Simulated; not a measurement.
SiC, response to strain

The reference is SiC in the zinc blende structure (space group F-43m, No. 216; a = 4.356 Å). Axes: x, y, z lie along the cube axes.

Strains are applied to the cell and any free atomic positions relax; under biaxial strain the out-of-plane vector relaxes too.

Level of theory: r2SCAN/PAW, no spin-orbit coupling.

Candidates:
(a) biaxial strain −1.00 %, plane normal [001], relaxed out of plane
(b) biaxial strain −1.50 %, plane normal [001], relaxed out of plane
(c) biaxial strain −0.50 %, plane normal [001], relaxed out of plane

Notes on the quantities. in-plane stress: mean in-plane stress (compression positive).

**Question.** Order them by in-plane stress, highest first.

**Answer.** (b) biaxial strain −1.50 %, plane normal [001], relaxed out of plane (+7.3 GPa), (a) biaxial strain −1.00 %, plane normal [001], relaxed out of plane (+4.8 GPa), (c) biaxial strain −0.50 %, plane normal [001], relaxed out of plane (+2.3 GPa)

Whether these cells are dynamically stable was not tested.
